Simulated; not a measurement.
## A self-consistent single point of CoH (Fm-3m, 2 atoms in the cell) with the unnamed code

Level of theory: PBEsol, default PAW files made with PBE (plane waves; the unnamed code).

This input was run:

Unnamed-code input:
```yaml
crystal:
  lattice:
    - [0.00000000, 1.84296000, 1.84296000]
    - [1.84296000, 0.00000000, 1.84296000]
    - [1.84296000, 1.84296000, 0.00000000]
  atoms:
    - { symbol: Co, position: [0.00000000, 0.00000000, 0.00000000], spin: 3.0 }
    - { symbol: H, position: [0.50000000, 0.50000000, 0.50000000] }
kpoints:
  mp_grid: { grid: [15, 15, 15] }
hamiltonian:
  xc: pbesol
  pseudopotentials: { kind: paw }
magnetization:
  spin_polarized: true
scf:
  occupations: { method: gaussian, width: 0.2 eV }
output:
  forces: true
  eigenvalues: true
  stress: true
```

Output (repeated stretches shortened):

```
WARN basis.ecutwfc = 420 eV, the default
WARN dft: RAYON_NUM_THREADS=1 ignored (pool sized by the plan → 1); use --threads N
Pseudopotentials: kind: paw
Pseudopotential: Co, paw, valence charge 17
Pseudopotential: H, paw, valence charge 1
Crystal: 2 atoms, lattice volume = 12.519 Å³
Basis set: ecut = 420 eV, 259 PW (Γ), exchange–correlation on 36×36×36 points (8 copies of the dense FFT grid, shifted against one another)
Bands: 15, of which v1, the nominal top of the filled ones, is band 9 counted from 1 (8 counted from 0)
Symmetry: 48 space group operations
Space group: Fm-3m (ITA 225), of the structure as read, at distance tolerance 2.3e-5 Å
Magnetic group: BNS 225.116 (UNI 1618), of the structure as read, at distance tolerance 2.3e-5 Å
k-points: 120 of 3375
PAW frozen core: Co, regenerated for the run's functional, and the local potential with it
Initial density: superposition of atomic densities (chi_scale 0.1, normalization cell)
Starting moments: Σ|m| = 3 μB on 1 of 2 sites
Initial wavefunctions: pseudopotential atomic-orbital guess
Eigensolver: davidson
Functional: x = pbesol(κ = 0.804, μ = 0.12345679012345678), c = pbesol(β = 0.046)
SCF iter   1: F=—  HF=-5108.335276 eV  |F-HF|=—  |Δ(HF+E_count)|=         —  Δρ=2.23e-1 (↑2.23e-1 ↓8.77e-2)  dr2=1.86e0  dr2_m=2.61e0  M=1.550 μB ∫|m|=1.658 μB  β_m=0.30  ethr=3.10e-3  ⟨swp⟩=4.0  Hψ=15792  notcnv=0
Mixer restart at iter 1: flushing history
all-band conjugate gradients solve this SCF's bands
preconditioner: auto → none
SCF iter   2: F=—  HF=-5107.574773 eV  |F-HF|=—  |Δ(HF+E_count)|=   7.61e-1  Δρ=1.43e-1 (↑8.70e-2 ↓1.43e-1)  dr2=2.46e-1  dr2_m=1.50e0  M=1.470 μB ∫|m|=1.579 μB  β_m=0.39  ethr=3.10e-3  ⟨swp⟩=3.0  Hψ=8764  notcnv=0  defer=279
SCF iter   3: F=—  HF=-5108.285870 eV  |F-HF|=—  |Δ(HF+E_count)|=   7.11e-1  Δρ=9.24e-2 (↑9.24e-2 ↓7.90e-2)  dr2=1.45e-2  dr2_m=8.40e-1  M=1.362 μB ∫|m|=1.481 μB  β_m=0.40  ethr=1.37e-3  ⟨swp⟩=2.7  Hψ=7745  notcnv=0  defer=279
SCF iter   4: F=—  HF=-5108.668561 eV  |F-HF|=—  |Δ(HF+E_count)|=   3.83e-1  Δρ=3.99e-2 (↑2.78e-2 ↓3.99e-2)  dr2=1.45e-2  dr2_m=1.31e-1  M=1.253 μB ∫|m|=1.374 μB  β_m=0.64  ethr=8.08e-5  ⟨swp⟩=2.1  Hψ=6166  notcnv=0  defer=267
SCF iter   5: F=—  HF=-5108.750925 eV  |F-HF|=—  |Δ(HF+E_count)|=   8.24e-2  Δρ=2.50e-3 (↑2.50e-3 ↓1.83e-3)  dr2=4.73e-5  dr2_m=5.23e-4  M=1.170 μB ∫|m|=1.292 μB  β_m=0.75  ethr=8.07e-5  ⟨swp⟩=2.0  Hψ=6895  notcnv=0  defer=163
SCF iter   6: F=—  HF=-5108.750893 eV  |F-HF|=—  |Δ(HF+E_count)|=   3.18e-5  Δρ=9.99e-4 (↑8.17e-4 ↓9.99e-4)  dr2=2.31e-4  dr2_m=9.57e-6  M=1.167 μB ∫|m|=1.287 μB  β_m=0.88  ethr=2.63e-7  ⟨swp⟩=2.2  Hψ=5918  notcnv=0  defer=155
SCF iter   7: F=—  HF=-5108.751004 eV  |F-HF|=—  |Δ(HF+E_count)|=   1.11e-4  Δρ=1.50e-4 (↑1.33e-4 ↓1.50e-4)  dr2=6.06e-6  dr2_m=1.02e-7  M=1.169 μB ∫|m|=1.288 μB  β_m=0.91  ethr=2.63e-7  ⟨swp⟩=2.0  Hψ=5808  notcnv=0  defer=155
SCF iter   8: F=—  HF=-5108.751003 eV  |F-HF|=—  |Δ(HF+E_count)|=   2.47e-7  Δρ=3.07e-5 (↑7.23e-6 ↓3.07e-5)  dr2=1.07e-7  dr2_m=2.01e-8  M=1.169 μB ∫|m|=1.288 μB  β_m=0.95  ethr=3.37e-8  ⟨swp⟩=2.1  Hψ=4512  notcnv=0  defer=155
SCF iter   9: F=—  HF=-5108.751003 eV  |F-HF|=—  |Δ(HF+E_count)|=   1.06e-8  Δρ=3.84e-6 (↑2.48e-6 ↓3.84e-6)  dr2=2.24e-9  dr2_m=1.04e-10  M=1.169 μB ∫|m|=1.288 μB  β_m=0.98  ethr=5.94e-10  ⟨swp⟩=1.9  Hψ=4452  notcnv=0  defer=155
SCF iter  10: F=-5108.751003 eV  HF=-5108.751003 eV  |F-HF|=2.03e-10  |Δ(HF+E_count)|=  2.67e-10  Δρ=1.32e-6 (↑6.56e-7 ↓1.32e-6)  dr2=2.72e-10  dr2_m=1.52e-11  M=1.169 μB ∫|m|=1.288 μB  ethr=1.24e-11  ⟨swp⟩=5.5  Hψ=13381  notcnv=0
SCF 1 converged in 10 iterations: F = -5108.751003 eV  dr2 = 2.72e-10
SCF converged after 10 iterations
Magnetization: 1.1692 μB (9.5846 up, 8.4154 down)
Absolute magnetization: 1.2883 μB (∫|ρ↑−ρ↓|, with the PAW one-centre terms)
Spin contamination: 0.0131 ħ² per cell (⟨S²⟩ above its minimum at these occupations)
Per-site moments (μB) at R_I (Å): [(1.1539464956871113, 0.760221), (-0.020591176234726893, 0.760221)]
Free energy (F): -5108.751003 eV
Harris-Foulkes:  -5108.751003 eV  (|F-HF|=2.03e-10)
Internal energy: -5108.725647 eV  (E = F + TS)
E sigma→0 (E₀):  -5108.738325 eV
Entropy (-TS):   -0.025356 eV (-12.678 meV/atom)
Fermi energy:    17.635813 eV
--- Per-component energies (eV) ---
  E_band       = -254.515406
  E_kinetic    = 467.934768
  E_local      = -2956.929369  (includes V_loc(G=0)·N_el)
  E_nonlocal   = 461.344962
  E_hartree    = 1240.368561
  E_xc         = -166.947079
  E_vxc        = -216.538900  (∫ρ·V_xc dr)
  E_paw        = -1485.143175  (= ΣΔE_a)
  E_vpaw       = -491.063914  (= ΣTr[D̂ρ^β])
  E_aug_tail   = -0.001247  (compensation charges beyond the density's cutoff)
  E_ewald      = -2669.541489
  E_core_change = 0.188419  (= ΣΔE_core)
  E_smearing   = -0.025356  (= −TS)
  E_closure    = 0.000000  (closes the sum)
  Σ components = -5108.751003   (vs F -5108.751003, Δ=0.00e0)
--- Forces (eV/Å), atoms counted from 1 ---
  atom   1  Co    -0.00000000     0.00000000     0.00000000
  atom   2  H      0.00000000     0.00000000     0.00000000
  max |Σ_I F_I| component: 2.30e-31 eV/Å
--- Stress (GPa, compression-positive) ---
       -6.312133       0.000000       0.000000
        0.000000      -6.312133      -0.000000
        0.000000       0.000000      -6.312133
  P = ⅓ Tr σ = -6.3121 GPa (-63.121 kbar)
  The stress holds the Pulay correction. Without it, at fixed plane waves, as pw.x and ABINIT print it: P = -6.6253 GPa
--- Band table (eV; the first three rows and the last of 240) ---
  k-point 0 ↑: bands = ["-77.8840", "-41.1992", "-41.1992", "-41.1992", "5.0468", "14.9638", "14.9638", "14.9638", "16.0392", "16.0392", "32.5130", "38.0315", "38.5402", "38.5402", "38.5402"]
  k-point 1 ↑: bands = ["-77.8826", "-41.2085", "-41.2005", "-41.2005", "5.1960", "14.9126", "15.0011", "15.0011", "16.0162", "16.0162", "31.6995", "37.3289", "38.4488", "38.4488", "38.9219"]
  k-point 2 ↑: bands = ["-77.8788", "-41.2346", "-41.2041", "-41.2041", "5.6374", "14.7637", "15.0876", "15.0876", "15.9742", "15.9742", "29.8616", "35.7706", "38.2429", "38.2429", "40.1284"]
  k-point 119 ↓: bands = ["-76.3760", "-39.9162", "-39.9064", "-39.8470", "10.5374", "14.9188", "15.2091", "16.8586", "18.3595", "21.4807", "23.1931", "23.9307", "26.5148", "39.9313", "43.0689"]
```

The run converged in 10 iterations.

The starting cell comes from a database of computed structures (which also holds hypothetical and non-ambient phases and stackings), without a prior relaxation at this level. With one magnetic atom in the cell only a parallel order is possible. With a pressure of about -6 GPa the cell is away from its equilibrium volume at this level. The unnamed code's pressure includes its estimate of the finite-basis (Pulay) stress.
